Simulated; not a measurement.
```xyz
32
Lattice="3.0078 0.0000 0.0000 0.0000 3.0078 0.0000 0.0000 0.0000 34.7328" Properties=species:S:1:pos:R:3 pbc="T T T"
Mg     0.0000     0.0000     0.0149
O      1.5039     1.5039     0.0405
Mg     1.5039     1.5039     2.1630
O      0.0000     0.0000     2.1586
Mg     0.0000     0.0000     4.2872
O      1.5039     1.5039     4.2880
Mg     1.5039     1.5039     6.4147
O      0.0000     0.0000     6.4146
Mg     0.0000     0.0000     8.5416
O      1.5039     1.5039     8.5417
Mg     1.5039     1.5039    10.6691
O      0.0000     0.0000    10.6683
Mg     0.0000     0.0000    12.7933
O      1.5039     1.5039    12.7977
Mg     1.5039     1.5039    14.9414
O      0.0000     0.0000    14.9158
Zn     0.0000     0.0000    17.1016
O      1.5039     1.5039    17.0858
Zn     1.5039     1.5039    19.3005
O      0.0000     0.0000    19.3032
Zn     0.0000     0.0000    21.5201
O      1.5039     1.5039    21.5190
Zn     1.5039     1.5039    23.7361
O      0.0000     0.0000    23.7363
Zn     0.0000     0.0000    25.9531
O      1.5039     1.5039    25.9528
Zn     1.5039     1.5039    28.1690
O      0.0000     0.0000    28.1701
Zn     0.0000     0.0000    30.3886
O      1.5039     1.5039    30.3859
Zn     1.5039     1.5039    32.5875
O      0.0000     0.0000    32.6033
```

Levels used, each named beside its values: PBE (plane waves to 420 eV, PAW); HSE06 (plane waves to 420 eV, PAW). Geometries and values that name no level are of the first. Scalar-relativistic, without spin–orbit coupling; PBE gaps are too small against experiment. Its k-point mesh 8×8×1, Fermi–Dirac width 0.01 eV. HSE06 ran on meshes of its own (7×7×5); its edges and gaps are taken over the mesh and over extra points off it, mostly where PBE has its edges.

This cell holds two materials in layers. Name them, and give its gap and band alignment.

A (001) superlattice of 8 layers of MgO and 8 of ZnO (both in the rock salt type), in-plane lattice that of MgO; the cell holds Mg8O16Zn8 (ZnO held in this type, which need not be the stable form). Offsets are the edge of ZnO less that of MgO.
| Quantity | Value |
|---|---|
| strain of bulk ZnO held on this lattice, in plane and along the normal | -1.76 %, then +2.43 % |
| PBE gap of the superlattice over the mesh and listed points off it | 1.07 eV |
| valence offset, ZnO less MgO (PBE) | +0.79 eV |
| valence offset, ZnO less MgO (HSE06 edges on the PBE line-up) | +0.74 eV |
